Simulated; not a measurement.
**Sensitivity of a calculation on CdI₂ (P-3m1, 9 atoms in the cell) to its settings**

```
CdI2
1.0
    4.31743     0.00000     0.00000
   -2.15872     3.73901     0.00000
    0.00000     0.00000    21.99322
Cd I
3 6
Direct
  0.66667   0.33333   0.33312
  0.33333   0.66667   0.66688
  0.00000   0.00000   0.00000
  0.33333   0.66667   0.07887
  0.66667   0.33333   0.92113
  0.33333   0.66667   0.41170
  0.66667   0.33333   0.58830
  0.00000   0.00000   0.25440
  0.00000   0.00000   0.74560
```

Base run A: the program with PBE0, PAW files made with PBE, self-consistent single point.

Its settings: basis.ecutwfc = 420 eV; kpoints.mp_grid.grid = 3 3 1; hamiltonian.xc = pbe0; hamiltonian.pseudopotentials = {kind: paw} (the program's default PAW files); scf.occupations.method = gaussian; scf.occupations.width = 0.01 eV.

The starting cell comes from a database of computed structures (which also holds hypothetical and non-ambient phases and stackings), without a prior relaxation at this level. Its lattice was rescaled by a random factor within 2.5 % of one. Spin-orbit coupling is off. The program's pressure includes its estimate of the finite-basis (Pulay) stress. Another mesh or the band path of this cell gives a smaller gap, so this value is not converged in the mesh.

ΔF is the free energy per atom less that of run A. A dash stands where there is no value to compare (another energy zero or no entropy term, no result, no spin, no clean gap, or a mesh too coarse for one). Total energies depend on the potentials, the functional and any Hubbard or dispersion term, so they are compared only between runs that share all of them.

Runs:
- B: hamiltonian.xc: pbe0 → pbe [PBE]
- C: hamiltonian.xc: pbe0 → hse06 [HSE06]
- D: kpoints.mp_grid.shift: default → 0 0 0.5
- E: scf.convergence.dr2_threshold: default (1e-07 eV) → 0.001 eV
- F: scf.mixing.preconditioner: default (the program chose none) → kerker_dos
- G: scf.mixing.algorithm: default (the program chose MSR1) → anderson; scf.mixing.beta: default → 0.1
- H: scf.mixing.algorithm: default (the program chose MSR1) → broyden; scf.mixing.ndim: default → 2

```
run  ΔF (meV/atom)  pressure (GPa)  largest force (eV/Å)  gap on the mesh (eV)
---  -------------  --------------  --------------------  --------------------
A             0.00           -0.32                 0.231                 4.146
B                –            0.54                 0.076                 2.414
C                –           -0.25                 0.221                 3.453
D            -0.25           -0.32                 0.229                 4.373
E             0.00           -0.32                 0.231                 4.146
F             0.00           -0.32                 0.231                 4.146
G             0.00           -0.32                 0.231                 4.146
H             0.00           -0.32                 0.231                 4.146
```

Run C against A: The pressure hardly changes (-0.32 to -0.25 GPa), the largest force goes from 0.231 to 0.221 eV/Å and the gap on the mesh goes from 4.146 to 3.453 eV.

Run D against A: The free energy stays essentially unchanged (within 1 meV/atom), the pressure stays at -0.32 GPa, the largest force moves little (0.231 to 0.229 eV/Å) and the gap on the mesh goes from 4.146 to 4.373 eV.

Keys are those of the program.
